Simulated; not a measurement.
C49 TiSi2 (0 1 0) on Si0.5Ge0.5, ordered in pairs of (001) planes (0 0 1), Sb on 2 of 4 substrate sites at each interface (film strained to the substrate, started from cuts of the bulks and a machine-learned relaxation; slabs Sb4Ge20Si16 and Ti20Si40, which can lie off the formulas)

A periodic stack without vacuum, C49 TiSi2 (0 1 0) on Si0.5Ge0.5, ordered in pairs of (001) planes (0 0 1), Sb on 2 of 4 substrate sites at each interface (film strained to the substrate, started from cuts of the bulks and a machine-learned relaxation; slabs Sb4Ge20Si16 and Ti20Si40, which can lie off the formulas): substrate slab Sb4Ge20Si16, film Ti20Si40, surface cells [[-2, -2], [2, 0]] and [[2, -1], [1, 2]], film strained by -1.0 and -0.2 %, outermost planes Ge/Ge and Si/Si as cut, which need not be the usual terminations and can put a slab off its formula.

The start was prepared with a machine-learned potential, and the result is one local minimum, with the in-plane cell held and forces under 0.04 eV/Å; the film can end far from its bulk form.

Level of theory: PBE (plane waves to 420 eV, PAW). Spin–orbit coupling is left out; the runs are not spin-polarised. Its k-point mesh 4×4×1, Fermi–Dirac width 0.05 eV.

```
Item                                                                                       Result
--------------------------------------------------------------------------------  ---------------
interface area                                                                            62.7 Å²
period                                                                                    29.41 Å
heights between the nearest atoms of the two slabs at the two interfaces          1.52 and 1.53 Å
Sb–Si contacts across the interfaces within 1.22 times the sum of covalent radii   6, mean 2.84 Å
Sb–Ti contacts across the interfaces within 1.22 times the sum of covalent radii   4, mean 3.02 Å
Ge–Si contacts across the interfaces within 1.22 times the sum of covalent radii   4, mean 2.50 Å
Ge–Ti contacts across the interfaces within 1.22 times the sum of covalent radii   2, mean 2.68 Å
```

```xyz
100
Lattice="7.9154 -0.0003 -0.0715 -0.0008 7.9257 -0.1142 -2.9007 -2.3986 29.4795" Properties=species:S:1:pos:R:3 pbc="T T T"
Sb     3.9829    -1.0113     1.0767
Ge     3.8546     4.0774     1.1728
Ge     0.0030    -0.2757     0.8434
Sb     0.0269     3.8118     0.9604
Ge     1.8369    -0.3289     2.5430
Ge     2.0041     3.6867     2.7411
Ge     6.1234    -0.3645     2.5735
Ge     5.8530     3.6627     2.5531
Ge     3.9828    -0.2586     6.7706
Ge     3.9513     3.7287     6.6686
Ge    -0.0002    -0.2511     6.7877
Ge     0.0286     3.6763     6.7587
Ge     1.9899    -0.2336     8.2349
Ge     2.0208     3.7017     8.2279
Ge     5.9761    -0.2361     8.2121
Ge     5.9448     3.7576     8.1365
Ge     4.1213    -0.1619    12.4683
Ge     3.9736     3.7553    12.1427
Ge    -0.1637    -0.1267    12.4446
Ge     0.1176     3.7777    12.3306
Sb     1.9767     0.5432    13.9330
Ge     2.1179     3.3548    13.6993
Ge     5.9475    -0.2653    14.1745
Sb     5.9471     3.5788    13.9262
Si     1.9082     5.7153     3.9973
Si     1.9839     1.6432     4.0027
Si     5.9750     5.6526     3.9474
Si     5.9056     1.6494     3.9300
Si     3.9656     1.6909     5.3264
Si     3.9508     5.7056     5.2413
Si    -0.0093     1.6897     5.3304
Si    -0.0018     5.6542     5.3738
Si     2.0031     5.7419     9.5653
Si     2.0202     1.7242     9.6554
Si     5.9808     5.7515     9.5564
Si     5.9744     1.7785     9.5204
Si     4.0638     1.7200    10.8972
Si     3.9875     5.7983    10.8835
Si    -0.0042     1.7796    10.9493
Si     0.0617     5.7930    10.9615
Ti    -1.9983     1.7432    27.6317
Ti     1.1657     3.3815    27.5719
Ti    -0.3987    -1.3915    27.6640
Ti     4.3631     4.9543    27.5505
Ti     2.7651     0.1974    27.5959
Ti     3.5135     2.5054    23.5638
Ti    -1.2299     4.0921    23.5867
Ti     5.1041    -0.6672    23.5848
Ti     1.9401     5.6784    23.5299
Ti     0.3472     0.9209    23.6106
Si    -2.0311     1.7079    23.0470
Si     1.1379     3.2925    22.9864
Si    -0.4402    -1.4675    23.0733
Si     4.3056     4.8740    22.9282
Si     2.7198     0.1190    23.0256
Si     3.5631     2.5949    28.0049
Si    -1.2270     4.1293    28.0895
Si     5.1500    -0.6238    28.6921
Si     1.9817     5.7610    28.0747
Si     0.4137     0.9914    28.3947
Si     4.3302     0.9480    25.6074
Si    -0.4220     2.5337    25.6317
Si    -2.0043     5.7120    25.6073
Si     2.7384     4.1219    25.5729
Si     1.1611    -0.6361    25.6679
Si     5.1207     3.3264    25.5598
Si     0.3666     4.9164    25.5822
Si    -1.2144     0.1551    25.6891
Si     3.5386    -1.4163    25.6545
Si     1.9541     1.7381    25.6161
Ti     4.2833     0.8798    20.7877
Ti    -0.4600     2.4666    20.8104
Ti    -2.0510     5.6387    20.7899
Ti     2.7055     4.0495    20.7635
Ti     1.1132    -0.7072    20.8440
Ti     5.0520     3.2308    16.7414
Ti     0.2864     4.7732    16.7785
Ti    -1.3103     0.0212    16.8275
Ti     3.4538     6.3629    16.7139
Ti     1.8891     1.5827    16.7986
Si     4.2811     0.8436    16.2767
Si    -0.5065     2.3762    16.3616
Si     5.8202     5.6023    15.6113
Si     2.6403     3.9830    15.9757
Si     1.0686    -0.7937    16.3218
Si     5.0842     3.2634    21.3267
Si     0.3335     4.8523    21.3485
Si    -1.2523     0.0975    21.4451
Si     3.4936    -1.4868    21.4142
Si     1.9150     1.6788    21.3883
Si     5.8470     1.6463    18.7421
Si     1.0978     3.2334    18.7565
Si    -0.4855    -1.5381    18.8354
Si     4.2668     4.8168    18.6857
Si     2.6865     0.0552    18.7932
Si     3.4756     2.4384    18.7401
Si    -1.2781     4.0237    18.7663
Si     5.0574    -0.7400    18.7673
Si     1.8909     5.6071    18.7057
Si     0.3143     0.8491    18.8014
```
